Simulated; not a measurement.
Start from LiTaS₂ (space group P6_3/mmc, No. 194; a = 3.357 Å, c = 12.960 Å; a cell from a computed database, its experimental status unchecked).

Calculations: DFT with PBE, PAW potentials and a 420 eV plane-wave cutoff, no spin-orbit coupling, earlier PAW set.

One change was made to it. Results:

The width of the top valence band grows by 0.11 eV, from 1.66 eV to 1.77 eV; the valence-band top at Γ (three highest levels, from the VBM) changes from 0.00, -1.00, -2.77 eV to 0.00, -1.21, -2.71 eV; the shortest interatomic distance shrinks by 0.065 Å to 2.435 Å; the smallest direct gap increases by 0.067 eV (1.62 eV → 1.68 eV).

### Question
What was done to the base?
A) pressure 30 GPa
B) pressure 2.1 GPa
C) pressure 4.5 GPa
D) pressure 9 GPa

### Answer
D, pressure 9 GPa. For comparison, the valence-band top at Γ in the other runs: pressure 30 GPa gives 0.00, -1.66, -2.50 eV; pressure 2.1 GPa gives 0.00, -1.05, -2.76 eV; pressure 4.5 GPa gives 0.00, -1.11, -2.75 eV.

Spin-orbit coupling, missing from the scalar runs, can matter with Ta. Load acts through the strain it causes; cell and atoms are relaxed under it. No phonon test of stability was made. No other phases were tried under pressure.
